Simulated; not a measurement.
**ZrO2 under a change: x(Hf) = 0.75, 12 atoms, Pm-3m**

Base system: ZrO2 in the fluorite structure (space group Fm-3m, No. 225; a = 5.116 Å).

The other end (x = 1) is HfO$_{2}$ in the fluorite structure (space group Fm-3m, No. 225): 11.04 Å³/atom, gap 3.75 eV; this end may not be an ambient phase.

The change: Hf replaces 75.0 % of the Zr, ordered in a cell of 12 atoms (starting symmetry Pm-3m) and fully relaxed.

Calculations: unnamed code, PBE, PAW, cutoff 420 eV, spin-orbit coupling left out. k-mesh 7×7×7 (Γ-centred); smearing 0.05 eV (Fermi–Dirac), for the changed cell.

The volume per atom drops by 0.09 Å³, from 11.16 Å³ to 11.07 Å³ and the density rises by 3.322 g/cm³, from 6.11 g/cm³ to 9.44 g/cm³. The shortest interatomic distance drops by 0.007 Å (2.215 Å → 2.208 Å) and the band gap rises by 0.07 eV, from 3.32 eV to 3.39 eV. The gap character (in this cell's own zone, which can be folded) is direct at Γ and the valence-band top at Γ (three highest levels, from the VBM) comes out as 0.00, 0.00, -0.08 eV. The mixing energy comes out as 0 meV/atom and the deviation of the volume from the linear (Vegard-type) interpolation comes out as 0.0 %. The bowing parameter b of this ordering, from Eg = [1−x] Eg[0] + x Eg[1] − b x [1−x], comes out as 1.3 eV and the mean first-shell distances is Zr–O 2.214 Å (end compound 2.215 Å), Hf–O 2.208 Å (end compound 2.207 Å).

Final structure:

```yaml
crystal:
  lattice:
    - [5.10218, 0.00000, 0.00000]
    - [0.00000, 5.10218, 0.00000]
    - [0.00000, 0.00000, 5.10218]
  atoms:
    - { symbol: Hf, position: [0.00000, 0.00000, 0.50000] }
    - { symbol: Hf, position: [0.50000, 0.00000, 0.00000] }
    - { symbol: Hf, position: [0.00000, 0.50000, 0.00000] }
    - { symbol: Zr, position: [0.50000, 0.50000, 0.50000] }
    - { symbol: O, position: [0.24947, 0.24947, 0.75053] }
    - { symbol: O, position: [0.75053, 0.24947, 0.24947] }
    - { symbol: O, position: [0.24947, 0.75053, 0.24947] }
    - { symbol: O, position: [0.75053, 0.75053, 0.75053] }
    - { symbol: O, position: [0.75053, 0.75053, 0.24947] }
    - { symbol: O, position: [0.24947, 0.75053, 0.75053] }
    - { symbol: O, position: [0.75053, 0.24947, 0.75053] }
    - { symbol: O, position: [0.24947, 0.24947, 0.24947] }
```

Each cell is one ordered arrangement of few atoms, which overstates ordering effects compared with a random alloy. Spin-orbit coupling, missing from the scalar runs, can matter with Hf. Whether these cells are dynamically stable was not tested. This is not the structure that ZrO2 has at room temperature and ambient pressure. This is not the structure that HfO2 has at room temperature and ambient pressure. k-point labels follow each cell's own Brillouin zone.
